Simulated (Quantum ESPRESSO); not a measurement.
**A self-consistent single point of ScSi2 (P6/mmm, 3 atoms in the cell) with Quantum ESPRESSO**

Level of theory: PBEsol, PseudoDojo standard norm-conserving (PBESOL) pseudopotentials (plane waves; Quantum ESPRESSO 7.5).

Input as run:

```fortran
&control
    calculation = 'scf'
    prefix = 'scf'
    outdir = './tmp'
    pseudo_dir = './'
    tprnfor = .true.
    tstress = .true.
/
&system
    ibrav = 0
    nat = 3
    ntyp = 2
    ecutwfc = 80
    occupations = 'smearing'
    smearing = 'fermi-dirac'
    degauss = 0.0036749
/
&electrons
    conv_thr = 1.0e-11
    mixing_beta = 0.3
/
ATOMIC_SPECIES
Sc    44.9559  Sc.upf
Si    28.0850  Si.upf
ATOMIC_POSITIONS alat
Sc    0.0000000000    0.0000000000    0.0000000000
Si    0.0000000000    0.5773502692    0.4452044729
Si    0.5000000000    0.2886751346    0.4452044729
K_POINTS automatic
6 6 6  0 0 0
CELL_PARAMETERS bohr
   7.6321120093     0.0000000000     0.0000000000
  -3.8160560047     6.6096028846     0.0000000000
   0.0000000000     0.0000000000     6.7957008086
```

Output (repeated stretches shortened):

```
     Message from routine setup:
     using ibrav=0 with symmetry is DISCOURAGED, use correct ibrav instead
     G-vector sticks info
     --------------------
     sticks:   dense  smooth     PW     G-vecs:    dense   smooth      PW
     Sum        1285    1285    379                33159    33159    5199

     bravais-lattice index     =            0
     lattice parameter (alat)  =       7.6321  a.u.
     unit-cell volume          =     342.8107 (a.u.)^3
     number of atoms/cell      =            3
     number of atomic types    =            2
     number of electrons       =        19.00
     number of Kohn-Sham states=           14
     kinetic-energy cutoff     =      80.0000  Ry
     charge density cutoff     =     320.0000  Ry
     scf convergence threshold =      1.0E-11
     mixing beta               =       0.3000
     number of iterations used =            8  plain     mixing
     Exchange-correlation= PBESOL
                           (   1   4  10   8   0   0   0)

     crystal axes: (cart. coord. in units of alat)
               a(1) = (   1.000000   0.000000   0.000000 )
               a(2) = (  -0.500000   0.866025   0.000000 )
               a(3) = (   0.000000   0.000000   0.890409 )

     reciprocal axes: (cart. coord. in units 2 pi/alat)
               b(1) = (  1.000000  0.577350 -0.000000 )
               b(2) = (  0.000000  1.154701  0.000000 )
               b(3) = (  0.000000 -0.000000  1.123079 )

     ./Sc.upf
     Pseudo is Norm-conserving + core correction, Zval = 11.0
     Using radial grid of 1642 points,  6 beta functions with:

     ./Si.upf
     Pseudo is Norm-conserving + core correction, Zval =  4.0
     Using radial grid of 1510 points,  6 beta functions with:

     atomic species   valence    mass     pseudopotential
     Sc               11.00    44.95590     Sc( 1.00)
     Si                4.00    28.08500     Si( 1.00)

     24 Sym. Ops., with inversion, found

   Cartesian axes

     site n.     atom                  positions (alat units)
         1        Sc     tau(   1) = (   0.0000000   0.0000000   0.0000000  )
         2        Si     tau(   2) = (   0.0000000   0.5773503   0.4452045  )
         3        Si     tau(   3) = (   0.5000000   0.2886751   0.4452045  )

     number of k points=    28  Fermi-Dirac smearing, width (Ry)=  0.0037
                       cart. coord. in units 2pi/alat
        k(    1) = (   0.0000000   0.0000000   0.0000000), wk =   0.0092593
        k(    2) = (   0.0000000   0.0000000   0.1871799), wk =   0.0185185
        k(    3) = (   0.0000000   0.0000000   0.3743598), wk =   0.0185185
   [... 25 lines left out ...]

     Dense  grid:    33159 G-vectors     FFT dimensions: (  45,  45,  40)

     Initial potential from superposition of free atoms

     starting charge      18.9963, renormalised to      19.0000

     Self-consistent Calculation

     iteration #  1     ecut=    80.00 Ry     beta= 0.30
     Davidson diagonalization with overlap
     ethr =  1.00E-02,  avg # of iterations =  3.4

     Threshold (ethr) on eigenvalues was too large:
     Diagonalizing with lowered threshold

     Davidson diagonalization with overlap
     ethr =  1.43E-04,  avg # of iterations =  5.3

     total energy              =    -113.67417229 Ry
     estimated scf accuracy    <       0.05116347 Ry

     iteration #  2     ecut=    80.00 Ry     beta= 0.30
     Davidson diagonalization with overlap
     ethr =  2.69E-04,  avg # of iterations =  2.2

     total energy              =    -113.67805921 Ry
     estimated scf accuracy    <       0.00774106 Ry

     iteration #  3     ecut=    80.00 Ry     beta= 0.30
     Davidson diagonalization with overlap
     ethr =  4.07E-05,  avg # of iterations =  4.8

     total energy              =    -113.67778157 Ry
     estimated scf accuracy    <       0.00317730 Ry

   [... 11 blocks of this kind left out ...]

     iteration # 15     ecut=    80.00 Ry     beta= 0.30
     Davidson diagonalization with overlap
     ethr =  2.58E-12,  avg # of iterations =  4.5

     total energy              =    -113.67855032 Ry
     estimated scf accuracy    <          1.0E-10 Ry

     iteration # 16     ecut=    80.00 Ry     beta= 0.30
     Davidson diagonalization with overlap
     ethr =  5.47E-13,  avg # of iterations =  2.1

     End of self-consistent calculation

          k = 0.0000 0.0000 0.0000 (  4135 PWs)   bands (ev):

   -38.7178 -17.4685 -17.4685 -17.4035  -1.7390   7.1475   7.1475   9.3091
     9.5036   9.6551  11.4146  11.4146  12.5401  12.5401

          k = 0.0000 0.0000 0.1872 (  4153 PWs)   bands (ev):

   -38.7161 -17.4658 -17.4658 -17.4305  -1.4952   7.2042   7.3685   7.3685
     9.7686  10.5254  10.5254  11.1985  13.1538  13.1538

   [... 26 blocks of this kind left out ...]

     the Fermi energy is    10.9159 ev

!    total energy              =    -113.67855032 Ry
     estimated scf accuracy    <          8.9E-12 Ry
     smearing contrib. (-TS)   =      -0.00151536 Ry
     internal energy E=F+TS    =    -113.67703496 Ry

     The total energy is F=E-TS. E is the sum of the following terms:
     one-electron contribution =     -33.07311391 Ry
     hartree contribution      =      23.70916408 Ry
     xc contribution           =     -22.39496474 Ry
     ewald contribution        =     -81.91812039 Ry

     convergence has been achieved in  16 iterations

     Forces acting on atoms (cartesian axes, Ry/au):

     atom    1 type  1   force =     0.00000000    0.00000000    0.00000000
   [... zero for the other atoms too ...]

     Total force =     0.000000     Total SCF correction =     0.000000

          total   stress  (Ry/bohr**3)                   (kbar)     P=      -31.59
  -0.00022463  -0.00000000  -0.00000000          -33.04       -0.00       -0.00
  -0.00000000  -0.00022463  -0.00000000           -0.00      -33.04       -0.00
   0.00000000   0.00000000  -0.00019502            0.00        0.00      -28.69

   JOB DONE.
```

The run converged in 16 iterations.

The starting cell comes from a database of computed structures (which also holds hypothetical and non-ambient phases and stackings), without a prior relaxation at this level. With a pressure of about -3 GPa the cell is away from its equilibrium volume at this level.

Cost on one core of a shared machine: roughly 50 s.
